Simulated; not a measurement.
**Amorphous Si30N40Cu**

It comes from a melt-quench run on a machine-learned potential (CHGNet), relaxed afterwards by DFT. N atoms were pushed apart under 1.9 Å during the dynamics, to hinder bonds among them. The hot cell started wider than the set density and was brought back towards it in steps. It is the lowest in DFT energy of 2 quenches. It is a model cell: composition and starting density were chosen by hand, and all elements were melted together. No dispersion term was used.

Methods: PBE, scalar-relativistic without spin-orbit coupling; r2SCAN, scalar-relativistic without spin-orbit coupling; HSE06, scalar-relativistic without spin-orbit coupling. Geometry, pressure, stress and energy are those of the PBE run. Its sampling: a 2×2×2 Γ-centred mesh; Fermi-Dirac width 0.02 eV; collinear spin, started from a total moment of 1 μB (at the end a net moment of 1.0 μB). Other functionals are single points at the zone centre (r2SCAN at 500 eV; exact exchange cut at the cell's faces), free to take moments where seeds were set. In the spin-polarised cell the level spacing at the Fermi energy can part levels of unlike spin. At PBE the levels at the empty edge of the gap are localised (band-tail or defect states), and the nearest spread-out levels lie 2.5 eV apart at the zone centre.

The number of atoms in the cell is 71. The density (volume relaxed, without dispersion) is 3.17 g/cm^3 and the volume per atom is 73.1 bohr³. The pressure on a 2×2×2 Γ-centred mesh is 0.7 kbar and the largest force and stress component on that mesh (the relaxation ran on the zone centre alone) is 0.15 eV/Å and 0.1 GPa. The level spacing at the Fermi energy on a 2×2×2 Γ-centred mesh (PBE) is 0.43 eV, the level spacing at the Fermi energy at the zone centre (PBE) comes out as 0.51 eV and the level spacing at the Fermi energy at the zone centre (r2SCAN) is 0.88 eV. The level spacing at the Fermi energy at the zone centre (HSE06) is 1.84 eV and the net moment is 1.00 μB.

Bonds are counted up to Si-Si 2.60 Å, Si-N 2.14 Å, Si-Cu 2.67 Å, N-N 1.70 Å, N-Cu 2.44 Å, Cu-Cu 2.90 Å. Two cations that share two anions don't count as bonded, nor two that share one unless they lie closer than Si-Si 2.38 Å, Si-Cu 2.60 Å, Cu-Cu 2.82 Å.

| Item | Result |
|---|---|
| Mean coordination of Si by anions | 4.00 (1 with 3, 28 with 4, 1 with 5); 2 close contacts or bonds to cations besides |
| Mean coordination of N | 3.05 (38 with 3, 2 with 4) |
| Mean coordination of Cu by anions | 2.00 (1 with 2); 2 close contacts or bonds to cations besides |
| Mean Si-N bond | 1.773 Å (spread 0.067 Å, 120 counted) |
| Mean Si-Cu close contact | 2.444 Å (spread 0.156 Å, 2 counted) |

Its density started from a set value of 3.04 g/cm³. Cooling (nominally 450 K/ps over its main leg) ran many orders faster than in experiment, which tends to leave more defects and strain. One small periodic cell is one sample of the glass; other quenches scatter about these values. Volume and shape were free in the relaxation. On a 2×2×2 Γ-centred mesh force components of up to 0.15 eV/Å stay, since the relaxation ran on the zone centre alone.
